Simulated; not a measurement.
A structure of CaF2-ML on CaF2-ML (facing F atop F, which symmetry holds and which is mostly a maximum against sliding; CaF2-ML a predicted or substrate-bound sheet, here free) off equilibrium:

```
CELL_PARAMETERS angstrom
      3.59184     0.00000     0.00000
     -1.79592     3.11062     0.00000
      0.00000     0.00000    24.90000
ATOMIC_POSITIONS crystal
  F  0.66667 0.33333 0.36145
  Ca 0.00000 0.00000 0.39960
  F  0.33333 0.66667 0.43775
  F  0.33333 0.66667 0.56225
  Ca 0.00000 0.00000 0.60040
  F  0.66667 0.33333 0.63855
```

The numbers are results of PBE (plane waves to 420 eV, PAW), not measurements. No spin–orbit coupling. Its k-point mesh 9×9×1, Fermi–Dirac width 0.01 eV. A dipole correction is on.

### Question
What forces act on the atoms (eV/Å, in the order given)?

### Answer
```tsv
atom	Fx	Fy	Fz
F1	0.000	0.000	-0.088
Ca2	0.000	0.000	-0.036
F3	0.000	0.000	0.030
F4	0.000	0.000	-0.030
Ca5	0.000	0.000	0.036
F6	0.000	0.000	0.088
```
